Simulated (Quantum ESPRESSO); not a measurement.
The steps of a band-structure calculation for ZrS₂ (P-3m1, 3 atoms in the cell) with Quantum ESPRESSO.

Method: PBE, PSlibrary ultrasoft (PBE, semicore) pseudopotentials (plane waves; Quantum ESPRESSO).

Step 1 (scf):

```fortran
&CONTROL
 calculation = 'scf'
 prefix = 'zrs2'
 outdir = './work'
 pseudo_dir = './'
 tprnfor = .true.
 tstress = .true.
/
&SYSTEM
 ibrav = 0
 nat = 3
 ntyp = 2
 ecutwfc = 55
 ecutrho = 330
 occupations = 'smearing'
 smearing = 'gaussian'
 degauss = 0.000734986
 nbnd = 18
/
&ELECTRONS
 conv_thr = 1.0d-10
/
ATOMIC_SPECIES
Zr    91.2240  Zr.pbe-spn-rrkjus_psl.1.0.0.UPF
S     32.0600  S.pbe-n-rrkjus_psl.1.0.0.UPF
ATOMIC_POSITIONS {alat}
Zr    0.0000000000    0.0000000000    0.0000000000
S     0.5000000000    0.2886751346    1.2471885320
S     0.0000000000    0.5773502692    0.3893485332
K_POINTS {automatic}
5 5 3  0 0 0
CELL_PARAMETERS {angstrom}
   3.7179579549     0.0000000000     0.0000000000
  -1.8589789774     3.2198460391     0.0000000000
   0.0000000000     0.0000000000     6.0845760000
```

Step 2 (bands):

```fortran
&CONTROL
 calculation = 'bands'
 prefix = 'zrs2'
 outdir = './work'
 pseudo_dir = './'
 verbosity = 'high'
/
&SYSTEM
 ibrav = 0
 nat = 3
 ntyp = 2
 ecutwfc = 55
 ecutrho = 330
 occupations = 'smearing'
 smearing = 'gaussian'
 degauss = 0.000734986
 nbnd = 19
/
&ELECTRONS
 conv_thr = 1.0d-10
 startingwfc = 'random'
 diago_thr_init = 1.0d-6
 diagonalization = 'cg'
/
ATOMIC_SPECIES
Zr    91.2240  Zr.pbe-spn-rrkjus_psl.1.0.0.UPF
S     32.0600  S.pbe-n-rrkjus_psl.1.0.0.UPF
ATOMIC_POSITIONS {alat}
Zr    0.0000000000    0.0000000000    0.0000000000
S     0.5000000000    0.2886751346    1.2471885320
S     0.0000000000    0.5773502692    0.3893485332
K_POINTS {crystal_b}
12
  0.00000000   0.00000000   0.00000000  10  ! G
  0.50000000   0.00000000   0.00000000   6  ! M
  0.33333333   0.33333333   0.00000000  11  ! K
  0.00000000   0.00000000   0.00000000   5  ! G
  0.00000000   0.00000000   0.50000000  10  ! A
  0.50000000   0.00000000   0.50000000   6  ! L
  0.33333333   0.33333333   0.50000000  11  ! H
  0.00000000   0.00000000   0.50000000   1  ! A
  0.50000000   0.00000000   0.50000000   5  ! L
  0.50000000   0.00000000   0.00000000   1  ! M
  0.33333333   0.33333333   0.00000000   5  ! K
  0.33333333   0.33333333   0.50000000   1  ! H
CELL_PARAMETERS {angstrom}
   3.7179579549     0.0000000000     0.0000000000
  -1.8589789774     3.2198460391     0.0000000000
   0.0000000000     0.0000000000     6.0845760000
```

Step 3 (bands.x):

```fortran
&BANDS
 prefix = 'zrs2'
 outdir = './work'
 filband = 'bands.dat'
 lsym = .false.
/
```

Output of bands (abridged):

```
     file Zr.pbe-spn-rrkjus_psl.1.0.0.UPF: wavefunction(s)  4S renormalized

     Atomic positions and unit cell read from directory:
     ./work/zrs2.save/

     Message from routine setup:
     using ibrav=0 with symmetry is DISCOURAGED, use correct ibrav instead
     G-vector sticks info
     --------------------
     sticks:   dense  smooth     PW     G-vecs:    dense   smooth      PW
   [... lines left out ...]
     unit-cell volume          =     491.5486 (a.u.)^3
   [... lines left out ...]

     number of k points=    72  Gaussian smearing, width (Ry)=  0.0007
                       cart. coord. in units 2pi/alat
        k(    1) = (   0.0000000   0.0000000   0.0000000), wk =   0.0277778
        k(    2) = (   0.0500000   0.0288675   0.0000000), wk =   0.0277778
        k(    3) = (   0.1000000   0.0577350   0.0000000), wk =   0.0277778
   [... 69 lines left out ...]

     Dense  grid:    49813 G-vectors     FFT dimensions: (  45,  45,  72)

     Smooth grid:    27187 G-vectors     FFT dimensions: (  36,  36,  60)

     The potential is recalculated from file :
     ./work/zrs2.save/charge-density

     Band Structure Calculation
     CG style diagonalization

     ethr =  1.00E-06,  avg # of iterations = 27.4

     End of band structure calculation

          k = 0.0000 0.0000 0.0000 (  3405 PWs)   bands (ev):

   -42.8684 -20.9101 -20.7690 -20.7690  -6.2495  -4.9158   2.1206   3.5177
     3.5177   6.1336   6.1336   6.1867   7.7914   7.7914   8.6077  11.1249
    11.1249  11.8558  12.0948

          k = 0.0500 0.0289 0.0000 (  3391 PWs)   bands (ev):

   -42.8681 -20.9090 -20.7746 -20.7702  -6.2251  -4.9217   2.1538   3.4895
     3.5334   5.9518   6.0550   6.2030   7.8344   7.8819   8.6327  11.0025
    11.1123  11.9714  12.3192

   [... 70 blocks of this kind left out ...]
```

Output of bands.x (abridged):

```
     Reading xml data from directory:

     ./work/zrs2.save/
     file Zr.pbe-spn-rrkjus_psl.1.0.0.UPF: wavefunction(s)  4S renormalized

     G-vector sticks info
     --------------------
     sticks:   dense  smooth     PW     G-vecs:    dense   smooth      PW
     Sum        1135     745    223                49813    27187    4319

     Reading collected, re-writing distributed wavefunctions
     high-symmetry point:  0.0000 0.0000 0.0000   x coordinate   0.0000
     high-symmetry point:  0.5000 0.2887 0.0000   x coordinate   0.5774
     high-symmetry point:  0.3333 0.5774 0.0000   x coordinate   0.9107
     high-symmetry point:  0.0000 0.0000 0.0000   x coordinate   1.5774
     high-symmetry point:  0.0000 0.0000 0.3055   x coordinate   1.8829
     high-symmetry point:  0.5000 0.2887 0.3055   x coordinate   2.4602
     high-symmetry point:  0.3333 0.5774 0.3055   x coordinate   2.7936
     high-symmetry point:  0.0000 0.0000 0.3055   x coordinate   3.4602
     high-symmetry point:  0.5000 0.2887 0.3055   x coordinate   3.4602
     high-symmetry point:  0.5000 0.2887 0.0000   x coordinate   3.7657
     high-symmetry point:  0.3333 0.5774 0.0000   x coordinate   3.7657
     high-symmetry point:  0.3333 0.5774 0.3055   x coordinate   4.0713

     Plottable bands (eV) written to file bands.dat.gnu
     Bands written to file bands.dat

   JOB DONE.
```

The gap along the path is 1.02 eV.

The starting cell comes from a database of computed structures (which also holds hypothetical and non-ambient phases and stackings), without a prior relaxation at this level. Its lattice was rescaled by a random factor within 2.5 % of one.
